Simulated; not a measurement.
The reference is AlSb in the zinc blende structure (space group F-43m, No. 216).

```xyz
2
Lattice="0.0000 3.0785 3.0785 3.0785 0.0000 3.0785 3.0785 3.0785 0.0000" Properties=species:S:1:pos:R:3 pbc="T T T"
Sb     4.6178     4.6178     4.6178
Al     0.0000     0.0000     0.0000
```

Cartesian axes are those of the cell as printed.

Level of theory: PBEsol (PAW, scalar-relativistic without spin-orbit coupling).

Base values:

| Quantity | Result |
|---|---|
| Valley order | a point along ⟨100⟩, about 0.9 Å⁻¹ from Γ 1.14 eV; L along ⟨111⟩ 1.28 eV; Γ 1.47 eV |
| Valence-band top at Γ | 0.00, 0.00, 0.00 eV |
| Volume per atom | 29.18 Å³ |

The change: uniaxial stress, 0.5 GPa tension along x; all other stress components relax to zero.

### Question
What does the calculation give for the valley order, valence-band top at Γ, energy relative to the base and volume per atom after the change?

### Answer
The valley order (the lowest conduction-band minima on the path, energy above the VBM, named in the base's zone) changes from a point along ⟨100⟩, about 0.9 Å⁻¹ from Γ 1.14 eV; L along ⟨111⟩ 1.28 eV; Γ 1.47 eV to a point along [001], about 0.9 Å⁻¹ from Γ 1.10 eV; a point along [100], about 0.9 Å⁻¹ from Γ 1.17 eV; L along [1-11] 1.25 eV; Γ 1.43 eV; the valence-band top at Γ (three highest levels, from the VBM) changes from 0.00, 0.00, 0.00 eV to 0.00, 0.00, -0.06 eV; the energy grows by 0.4 meV/atom; the volume per atom rises by 0.09 Å³ (29.18 Å³ → 29.27 Å³).

Spin-orbit coupling, missing from the scalar runs, can matter with Sb. The levels and masses belong to the bands next to the band gap. Load acts through the strain it causes; cell and atoms are relaxed under it. Beyond what the load breaks, stability against distortions was not tested.
